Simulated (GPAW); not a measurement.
GPAW run on CaF₂ (Fm-3m, 3 atoms in the cell): self-consistent single point.

Method: PBE, GPAW PAW datasets PBE (gpaw-data 1.0.1) (plane waves; GPAW).

The change in words: lattice scaled by 0.98. Reference geometry:
```yaml
crystal:
  lattice:
    - [0.00000, 2.76630, 2.76630]
    - [2.76630, 0.00000, 2.76630]
    - [2.76630, 2.76630, 0.00000]
  atoms:
    - { symbol: Ca, position: [0.00000, 0.00000, 0.00000] }
    - { symbol: F, position: [0.75000, 0.75000, 0.75000] }
    - { symbol: F, position: [0.25000, 0.25000, 0.25000] }
```

Reference input (self-consistent single point, DFT PBE, plane waves, GPAW PAW datasets PBE (gpaw-data 1.0.1)): mode = pw; ecut = 900 eV; xc = PBE; kpts = 7 7 7; mesh shift (steps) = 0 0 0; occupations.name = fermi-dirac; occupations.width = 0 eV; nbands = -6; convergence.density = 1e-05 e/electron; convergence.energy = 1e-05 eV/electron; convergence.bands = -4; symmetry.symmorphic = false. This run's input differs from it in these lines:

```diff
@@ -5,5 +5,5 @@
 atoms = Atoms(['Ca', 'F', 'F'],
-              cell=[[0.000000, 2.766299, 2.766299],
-                    [2.766299, 0.000000, 2.766299],
-                    [2.766299, 2.766299, 0.000000]],
+              cell=[[0.000000, 2.710973, 2.710973],
+                    [2.710973, 0.000000, 2.710973],
+                    [2.710973, 2.710973, 0.000000]],
               scaled_positions=[[0.000000, 0.000000, 0.000000],
```

The program printed (abridged):

```
     iter     time        total  log10-change:
                         energy   eigst   dens
iter:   1 --:--:--   -18.194724   +1.79
iter:   2 --:--:--   -17.985025   +0.69  -1.19
iter:   3 --:--:--   -17.364752   +0.23  -1.23
iter:   4 --:--:--   -17.367338   -0.47  -1.49
iter:   5 --:--:--   -19.903080   +0.18  -1.50
   [... 9 lines left out ...]
iter:  15 --:--:--   -17.414293   -3.84  -2.74
iter:  16 --:--:--   -17.412079   -3.13  -2.62
iter:  17 --:--:--   -17.411689   -3.28  -2.97
iter:  18 --:--:--   -17.411711   -5.67  -3.51
iter:  19 --:--:--   -17.411715c  -6.41  -3.58
iter:  20 --:--:--   -17.411753c  -4.26  -3.61
   [... lines left out ...]
iter:  22 --:--:--   -17.411714c  -6.46  -4.11
iter:  23 --:--:--   -17.411788c  -4.21  -4.13
   [... 6 lines left out ...]
iter:  30 --:--:--   -17.411722c  -5.09  -4.52
iter:  31 --:--:--   -17.411715c  -5.65  -3.96
iter:  32 --:--:--   -17.411716c  -5.84  -4.62
iter:  33 --:--:--   -17.411715c  -6.21  -4.50
iter:  34 --:--:--   -17.411715c  -9.00c -4.82
iter:  35 --:--:--   -17.411715c  -6.93  -4.94
iter:  36 --:--:--   -17.411716c  -6.10  -5.10c
iter:  37 --:--:--   -17.411715c  -7.58c -4.40
iter:  38 --:--:--   -17.411716c  -5.89  -4.54
iter:  39 --:--:--   -17.411715c  -6.60  -4.55
iter:  40 --:--:--   -17.411715c  -8.92c -5.73c
Converged after 40 iterations.

Dipole moment: (-0.000000, -0.000000, -0.000000) |e|*Ang

Energy contributions relative to reference atoms: (reference = -23939.030803)

Kinetic:        +22.104361
Potential:      -19.768317
External:        +0.000000
XC:             -19.201546
Entropy (-ST):   +0.000000
Local:           -0.546214
SIC:             +0.000000
--------------------------
Free energy:    -17.411715
Extrapolated:   -17.411715

Showing only first 2 kpts
 Kpt  Band  Eigenvalues  Occupancy
  0    10      0.86662    2.00000
  0    11      0.86662    2.00000
  0    12      8.54325    0.00000
  0    13     10.34943    0.00000

  1    10      0.87769    2.00000
  1    11      0.87769    2.00000
  1    12      9.22867    0.00000
  1    13     10.30175    0.00000

Fermi level: 4.81942

Gap: 7.448 eV
Transition (v -> c):
   [... lines left out ...]
Direct gap: 7.677 eV
Transition at: (s=0, k=0, n=11, [0.00, 0.00, 0.00])
Energy (eV): -17.411715

Forces in eV/Ang:
  0 Ca    0.00000    0.00000    0.00000
  1 F     0.00000    0.00000   -0.00000
  2 F     0.00000    0.00000    0.00000

Stress tensor:
    -0.019316     0.000000     0.000000
     0.000000    -0.019316    -0.000000
     0.000000    -0.000000    -0.019316
Stress (GPa, Voigt): [-3.0947 -3.0947 -3.0947 -0.      0.      0.    ]
```

The run converged in 40 iterations. GPAW prints stress with tension positive. Against the reference run the free energy rises by 9.7 meV/atom and the gap on the mesh goes from 7.086 to 7.448 eV.

At such cutoffs GPAW's stress carries a finite-basis (Pulay) error, which enters relaxed cells too; its log prints stress with tension positive.

The starting cell comes from a database of computed structures (which also holds hypothetical and non-ambient phases and stackings), without a prior relaxation at this level. Its lattice was rescaled by a random factor within 2.5 % of one. For this run, on top of that: lattice scaled by 0.98.

Cost on one core of a shared machine: roughly 50 s.
